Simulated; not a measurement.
# (Al,Ge)(As,Ge): AlAsGe2

A 32-atom cell of (Al,Ge)(As,Ge) started in the zinc blende structure, site fractions Al 0.500, Ge 0.500, As 0.500, Ge 0.500, short-range order -0.08 among the nearest mixed sites of the first mixed sublattice (0 is random, a negative value favours unlike neighbours), space group P1 at the end.

The mixing enthalpy is taken against the end members in the zinc blende type, relaxed in the same cell and mesh.

The numbers are results of PBE (plane waves to 420 eV, PAW), not measurements. Scalar-relativistic, without spin–orbit coupling; PBE gaps are too small against experiment. Its k-point mesh 3×3×3, Fermi–Dirac width 0.01 eV.

- volume per atom: 24.20 Å³
- Al–Ge bonds (within 1.22 times the sum of covalent radii): 2.481 Å on average, from 2.453 to 2.516 (17)
- As–Ge bonds (within 1.22 times the sum of covalent radii): 2.541 Å on average, from 2.493 to 2.607 (17)
- Al–As bonds (within 1.22 times the sum of covalent radii): 2.514 Å on average, from 2.475 to 2.552 (15)
- Ge–Ge bonds (within 1.22 times the sum of covalent radii): 2.488 Å on average, from 2.448 to 2.526 (15)
- mixing enthalpy per site of the first mixed sublattice: 324 meV
- departure of the mean lattice parameter from Vegard's line: +0.7 %
- PBE gap over the mesh and listed points off it: closed or nearly so

```yaml
crystal:
  lattice:
    - [-5.82143, 5.78384, 5.77939]
    - [5.80209, -5.79209, 5.76831]
    - [5.80303, 5.77368, -5.78765]
  atoms:
    - { symbol: Al, position: [0.00047, 0.25055, 0.75313] }
    - { symbol: Ge, position: [0.00919, 0.50507, 0.49872] }
    - { symbol: Al, position: [0.99457, 0.74944, 0.25082] }
    - { symbol: Al, position: [0.24099, 0.98970, 0.74568] }
    - { symbol: Ge, position: [0.99483, 0.99472, 0.99380] }
    - { symbol: Ge, position: [0.24736, 0.24392, 0.49154] }
    - { symbol: Al, position: [0.25150, 0.50168, 0.24928] }
    - { symbol: Al, position: [0.49766, 0.74917, 0.74414] }
    - { symbol: Al, position: [0.25252, 0.75215, 0.99507] }
    - { symbol: Al, position: [0.49746, 0.00294, 0.49735] }
    - { symbol: Ge, position: [0.49189, 0.23782, 0.24953] }
    - { symbol: Ge, position: [0.75651, 0.50588, 0.75966] }
    - { symbol: Ge, position: [0.50539, 0.50448, 0.00968] }
    - { symbol: Ge, position: [0.75115, 0.75562, 0.50045] }
    - { symbol: Al, position: [0.74805, 0.00481, 0.24910] }
    - { symbol: Ge, position: [0.75825, 0.25026, 0.00919] }
    - { symbol: As, position: [0.25034, 0.50034, 0.99890] }
    - { symbol: Ge, position: [0.25339, 0.74813, 0.74851] }
    - { symbol: As, position: [0.24861, 0.00001, 0.50396] }
    - { symbol: As, position: [0.49787, 0.24586, 0.99857] }
    - { symbol: Ge, position: [0.24550, 0.25046, 0.24118] }
    - { symbol: As, position: [0.49687, 0.49543, 0.74743] }
    - { symbol: As, position: [0.49933, 0.74985, 0.49807] }
    - { symbol: Ge, position: [0.74779, 0.99252, 0.99764] }
    - { symbol: Ge, position: [0.50230, 0.99796, 0.25147] }
    - { symbol: As, position: [0.74832, 0.25138, 0.75269] }
    - { symbol: As, position: [0.74601, 0.49590, 0.49731] }
    - { symbol: Ge, position: [0.00751, 0.75512, 0.00817] }
    - { symbol: Ge, position: [0.75375, 0.75885, 0.25467] }
    - { symbol: Ge, position: [0.00093, 0.00330, 0.75178] }
    - { symbol: As, position: [0.00023, 0.25103, 0.50291] }
    - { symbol: Ge, position: [0.00348, 0.50564, 0.24960] }
```
